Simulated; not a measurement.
**A computed series for LaF3: pressure series**

Base system: LaF$_{3}$ (space group P6_3/mmc, No. 194). This is the idealised small cell of the tysonite structure, held at its high symmetry; LaF$_{3}$ at ambient conditions has the larger, distorted P-3c1 cell.

```xyz
8
Lattice="4.1293 0.0000 0.0000 -2.0646 3.5760 0.0000 0.0000 0.0000 7.2869" Properties=species:S:1:pos:R:3 pbc="T T T"
La     2.0646     1.1920     5.4652
La     0.0000     2.3840     1.8217
F      0.0000     2.3840     6.7049
F      2.0646     1.1920     0.5821
F      2.0646     1.1920     3.0614
F      0.0000     2.3840     4.2255
F      0.0000     0.0000     1.8217
F      0.0000     0.0000     5.4652
```

Cell and atoms are relaxed at each pressure.

Level of theory: PBEsol, PAW, cutoff 420 eV, no spin-orbit coupling.

```
P (GPa)  V (Å³/atom)
-------  -----------
0.30          13.417
0.70          13.374
1.50          13.290
2.99          13.141
4.99          12.955
7.49          12.741
9.99          12.545
```

**Question.** Fit a third-order Birch–Murnaghan equation of state.

**Answer.** Least squares on P(V) = (3B₀/2)[(V₀/V)^(7/3) − (V₀/V)^(5/3)]·[1 + (3/4)(B₀′ − 4)((V₀/V)^(2/3) − 1)] gives V₀ = 13.45 Å³/atom, B₀ = 122 GPa and B₀′ = 4.7.

Load acts through the strain it causes; cell and atoms are relaxed under it. No phonon test of stability was made. No other phases were tried under pressure.
